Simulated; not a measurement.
## How a calculation on Al (Fm-3m, 1 atom in the cell) responds to its settings

```xyz
1
Lattice="0.0000 2.0498 2.0498 2.0498 0.0000 2.0498 2.0498 2.0498 0.0000" Properties=species:S:1:pos:R:3 pbc="T T T"
Al     0.0000     0.0000     0.0000
```

Base run A: PBEsol, default PAW files made with PBE run with an electronic-structure code, self-consistent single point.

Its settings: basis.ecutwfc = 420 eV; kpoints.mp_grid.grid = 11 11 11; hamiltonian.xc = pbesol; hamiltonian.pseudopotentials = {kind: paw} (the program's default PAW files); scf.occupations.method = fermi_dirac; scf.occupations.width = 0.136 eV.

The starting cell comes from a database of computed structures (which also holds hypothetical and non-ambient phases and stackings), without a prior relaxation at this level. Its lattice was rescaled by a random factor within 2.5 % of one. In the base run, with a pressure of about -4 GPa the cell is away from its equilibrium volume at this level. The program's pressure includes its estimate of the finite-basis (Pulay) stress.

ΔF is the free energy per atom less that of run A. 

Run A gave: pressure (GPa) -4.38; TS (meV/atom) 22.7.

Runs:
- B: scf.occupations.method, scf.occupations.width = gaussian, 0.1 eV
- C: scf.occupations.method, scf.occupations.width = gaussian, 0.2 eV
- D: scf.occupations.method, scf.occupations.width = fermi_dirac, 0.2 eV
- E: scf.occupations.method, scf.occupations.width = fermi_dirac, 0.3 eV
- F: scf.occupations.method, scf.occupations.width = methfessel_paxton, 0.05 eV
- G: scf.occupations.method, scf.occupations.width = methfessel_paxton, 0.2 eV
- H: scf.occupations.method, scf.occupations.width = cold, 0.05 eV
- I: scf.occupations.method, scf.occupations.width = cold, 0.3 eV
- J: scf.occupations.method, scf.occupations.width = tetrahedron, default

**Question.** What does run D change against A?

**Answer.** The free energy drops by 13.3 meV/atom and the pressure hardly changes (-4.38 to -4.29 GPa).

**Question.** What does run J change against A?

**Answer.** The free energy rises by 21.0 meV/atom and the pressure goes from -4.38 to -4.87 GPa. Only part of this comes from dropping the smearing: the narrow smearings F and H give about 13 meV/atom and -4.47 GPa. The rest is an error of the tetrahedron method's interpolation on the 11 × 11 × 11 mesh, which a denser mesh would shrink.

| run | ΔF (meV/atom) | pressure (GPa) | TS (meV/atom) |
|---|---|---|---|
| A | 0.00 | -4.38 | 22.7 |
| B | 11.2 | -4.46 | 3.0 |
| C | 7.7 | -4.43 | 8.2 |
| D | -13.3 | -4.29 | 49.9 |
| E | -45.2 | -4.07 | 117.2 |
| F | 13.4 | -4.47 | 0.7 |
| G | 11.8 | -4.46 | 0.9 |
| H | 13.2 | -4.47 | 0.9 |
| I | 11.8 | -4.43 | 1.4 |
| J | 21.0 | -4.87 | – |

Keys are those of the program.
